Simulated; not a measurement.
# (MgO)4/(ScN)10 rock salt (001) superlattice on ScN

A (001) superlattice of 4 layers of MgO and 10 of ScN (both in the rock salt type), in-plane lattice that of ScN; the cell holds Mg4O4Sc10N10.

Calculation: PBE (plane waves to 420 eV, PAW). Scalar-relativistic, without spin–orbit coupling; PBE gaps are too small against experiment. Its k-point mesh 10×10×1, Fermi–Dirac width 0.01 eV.

```
Quantity                                                              Value
------------------------------------------------------------------  -------
period                                                              30.81 Å
in-plane lattice vector                                             3.190 Å
PBE gap of the superlattice over the mesh and listed points off it  0.06 eV
```

```yaml
crystal:
  lattice:
    - [3.19008, 0.00000, 0.00000]
    - [0.00000, 3.19008, 0.00000]
    - [0.00000, 0.00000, 30.81320]
  atoms:
    - { symbol: Mg, position: [0.00000, 0.00000, 0.99875] }
    - { symbol: O, position: [0.50000, 0.50000, 0.99943] }
    - { symbol: Mg, position: [0.50000, 0.50000, 0.06594] }
    - { symbol: O, position: [0.00000, 0.00000, 0.06570] }
    - { symbol: Mg, position: [0.00000, 0.00000, 0.13234] }
    - { symbol: O, position: [0.50000, 0.50000, 0.13258] }
    - { symbol: Mg, position: [0.50000, 0.50000, 0.19953] }
    - { symbol: O, position: [0.00000, 0.00000, 0.19885] }
    - { symbol: Sc, position: [0.00000, 0.00000, 0.27018] }
    - { symbol: N, position: [0.50000, 0.50000, 0.27019] }
    - { symbol: Sc, position: [0.50000, 0.50000, 0.34291] }
    - { symbol: N, position: [0.00000, 0.00000, 0.34289] }
    - { symbol: Sc, position: [0.00000, 0.00000, 0.41616] }
    - { symbol: N, position: [0.50000, 0.50000, 0.41616] }
    - { symbol: Sc, position: [0.50000, 0.50000, 0.48935] }
    - { symbol: N, position: [0.00000, 0.00000, 0.48934] }
    - { symbol: Sc, position: [0.00000, 0.00000, 0.56254] }
    - { symbol: N, position: [0.50000, 0.50000, 0.56254] }
    - { symbol: Sc, position: [0.50000, 0.50000, 0.63574] }
    - { symbol: N, position: [0.00000, 0.00000, 0.63574] }
    - { symbol: Sc, position: [0.00000, 0.00000, 0.70893] }
    - { symbol: N, position: [0.50000, 0.50000, 0.70894] }
    - { symbol: Sc, position: [0.50000, 0.50000, 0.78212] }
    - { symbol: N, position: [0.00000, 0.00000, 0.78212] }
    - { symbol: Sc, position: [0.00000, 0.00000, 0.85537] }
    - { symbol: N, position: [0.50000, 0.50000, 0.85539] }
    - { symbol: Sc, position: [0.50000, 0.50000, 0.92810] }
    - { symbol: N, position: [0.00000, 0.00000, 0.92809] }
```
